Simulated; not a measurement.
Starting structure for CO on the 1x1 (100) surface of rock-salt TiN (cut with top plane N + Ti), one in a 1x1 cell, started at the site 'bridge N-Ti (span 2.1 Å)'.

Host crystal: rock-salt TiN, a metal or without a clear band gap (PBE).

```yaml
crystal:
  lattice:
    - [3.00301, 0.00000, 0.00000]
    - [0.00000, 3.00301, 0.00000]
    - [0.00000, 0.00000, 25.50000]
  atoms:
    - { symbol: N, position: [0.00000, 0.00000, 0.37332] }
    - { symbol: Ti, position: [0.50000, 0.50000, 0.37990] }
    - { symbol: N, position: [0.50000, 0.50000, 0.45741] }
    - { symbol: Ti, position: [0.00000, 0.00000, 0.45964] }
    - { symbol: N, position: [0.00000, 0.00000, 0.54259] }
    - { symbol: Ti, position: [0.50000, 0.50000, 0.54036] }
    - { symbol: N, position: [0.50000, 0.50000, 0.62668] }
    - { symbol: Ti, position: [0.00000, 0.00000, 0.62010] }
    - { symbol: C, position: [0.25000, 0.25000, 0.72786] }
    - { symbol: O, position: [0.25000, 0.25000, 0.77296] }
```

Calculation: PBE (plane waves to 420 eV, PAW).

Slab: 10 atoms, 6.5 Å thick at the start under the adsorbate (thin: gaps and levels are the slab's own); k 10x10x1, smearing 0.1 eV, dipole-corrected; 4 atoms held, the rest relaxed; start symmetry kept, larger cells not searched; no spin, no spin-orbit, no U, no dispersion correction. Held atoms (counted from 1): 1, 2, 3, 4.

### Question
Which atoms move most when this structure relaxes, how far, and what energy is gained?

### Answer
the energy falls by 0.68 eV. At the end it is bonded to Ti. In PBE it is, or lies within 0.03 eV of, the lowest of the starts that converged. Moves over a fifth of the largest (Å, atoms counted from 1):

| atom | Δx | Δy | Δz |
|---|---|---|---|
| C9 | -0.75 | -0.75 | -0.43 |
| O10 | -0.75 | -0.75 | -0.43 |

Path of the relaxation:

| step | E − E_final (eV) | largest force component (eV/Å) |
|---|---|---|
| 1 | 0.679 | 1.179 |
| 2 | 0.545 | 2.473 |
| 4 | 0.330 | 0.786 |
| 5 | 0.185 | 0.902 |
| 7 | 0.023 | 0.374 |
| 8 | 0.005 | 0.077 |
| 10 | 0.000 | 0.114 |
| 11 | 0.000 | 0.006 |
